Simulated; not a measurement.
Electronic density of states of amorphous Zr₂₀O₄₁Ag₂, density 5.46 g/cm³, on a 2×2×2 Γ-centred mesh with a Gaussian width of 0.1 eV; energies count from the Fermi level, whose place inside the gap is arbitrary. Cell and mesh are small, so fine structure isn't converged. The numbers are results of PBE, scalar-relativistic without spin-orbit coupling (plane waves to 420 eV, PAW), not measurements. Sampling: a 2×2×2 Γ-centred mesh; Fermi-Dirac width 0.02 eV; no spin polarisation. At PBE the levels at the filled edge of the gap are localised (band-tail or defect states), and the nearest spread-out levels lie 3.2 eV apart at the zone centre.

Preparation: random packing, a CHGNet melt and quench, and a DFT relaxation. O atoms were pushed apart under 1.9 Å during the dynamics, to hinder bonds among them. The hot cell started wider than the set density and was brought back towards it in steps. It is the lowest in DFT energy of 2 quenches. It is a model cell: composition and starting density were chosen by hand, and all elements were melted together. No dispersion term was used. Its density started from a set value of 5.46 and ended at 5.46 g/cm³. The quench (nominally 380 K/ps over its main leg) was far faster than any real one, so the model tends to hold more defects than a real film. A cell of this size samples the disorder only roughly. The volume was held where the preparation left it and the shape relaxed, at a PBE pressure of -1.6 GPa (tension). Stress components on the final sampling reach 1.9 GPa. On a 2×2×2 Γ-centred mesh force components of up to 0.13 eV/Å stay, since the relaxation ran on the zone centre alone. Cycles of charging lowered its energy after that relaxation.

(E - EF (eV), states/(eV atom)): (-12.00, 0.00); (-11.90, 0.00); (-11.80, 0.00); (-11.70, 0.00); (-11.60, 0.00); (-11.50, 0.00); (-11.40, 0.00); (-11.30, 0.00); (-11.20, 0.00); (-11.10, 0.00); (-11.00, 0.00); (-10.90, 0.00); (-10.80, 0.00); (-10.70, 0.00); (-10.60, 0.00); (-10.50, 0.00); (-10.40, 0.00); (-10.30, 0.00); (-10.20, 0.00); (-10.10, 0.00); (-10.00, 0.00); (-9.90, 0.00); (-9.80, 0.00); (-9.70, 0.00); (-9.60, 0.00); (-9.50, 0.00); (-9.40, 0.00); (-9.30, 0.00); (-9.20, 0.00); (-9.10, 0.00); (-9.00, 0.00); (-8.90, 0.00); (-8.80, 0.00); (-8.70, 0.00); (-8.60, 0.00); (-8.50, 0.00); (-8.40, 0.00); (-8.30, 0.00); (-8.20, 0.00); (-8.10, 0.00); (-8.00, 0.00); (-7.90, 0.00); (-7.80, 0.00); (-7.70, 0.00); (-7.60, 0.00); (-7.50, 0.00); (-7.40, 0.00); (-7.30, 0.00); (-7.20, 0.00); (-7.10, 0.00); (-7.00, 0.00); (-6.90, 0.00); (-6.80, 0.00); (-6.70, 0.00); (-6.60, 0.00); (-6.50, 0.03); (-6.40, 0.16); (-6.30, 0.33); (-6.20, 0.50); (-6.10, 0.65); (-6.00, 0.79); (-5.90, 0.87); (-5.80, 0.90); (-5.70, 0.95); (-5.60, 0.99); (-5.50, 0.97); (-5.40, 0.96); (-5.30, 0.93); (-5.20, 0.84); (-5.10, 0.84); (-5.00, 0.87); (-4.90, 0.87); (-4.80, 0.88); (-4.70, 0.87); (-4.60, 0.84); (-4.50, 0.87); (-4.40, 0.90); (-4.30, 0.88); (-4.20, 0.87); (-4.10, 0.91); (-4.00, 0.91); (-3.90, 0.86); (-3.80, 0.88); (-3.70, 0.95); (-3.60, 0.99); (-3.50, 1.03); (-3.40, 1.06); (-3.30, 1.10); (-3.20, 1.08); (-3.10, 1.12); (-3.00, 1.06); (-2.90, 1.03); (-2.80, 1.02); (-2.70, 1.05); (-2.60, 1.05); (-2.50, 1.05); (-2.40, 1.04); (-2.30, 0.98); (-2.20, 0.94); (-2.10, 0.95); (-2.00, 0.81); (-1.90, 0.59); (-1.80, 0.38); (-1.70, 0.19); (-1.60, 0.18); (-1.50, 0.23); (-1.40, 0.16); (-1.30, 0.04); (-1.20, 0.00); (-1.10, 0.00); (-1.00, 0.00); (-0.90, 0.00); (-0.80, 0.00); (-0.70, 0.00); (-0.60, 0.00); (-0.50, 0.00); (-0.40, 0.00); (-0.30, 0.00); (-0.20, 0.00); (-0.10, 0.00); (0.00, 0.00); (0.10, 0.00); (0.20, 0.00); (0.30, 0.00); (0.40, 0.00); (0.50, 0.00); (0.60, 0.00); (0.70, 0.00); (0.80, 0.00); (0.90, 0.00); (1.00, 0.00); (1.10, 0.00); (1.20, 0.00); (1.30, 0.04); (1.40, 0.13); (1.50, 0.12); (1.60, 0.03); (1.70, 0.00); (1.80, 0.00); (1.90, 0.06); (2.00, 0.24); (2.10, 0.46); (2.20, 0.59); (2.30, 0.61); (2.40, 0.63); (2.50, 0.63); (2.60, 0.67); (2.70, 0.74); (2.80, 0.76); (2.90, 0.73); (3.00, 0.74); (3.10, 0.75); (3.20, 0.79); (3.30, 0.80); (3.40, 0.78); (3.50, 0.83)

The level gap on this mesh is 2.77 eV; the broadening fills part of it in the curve.
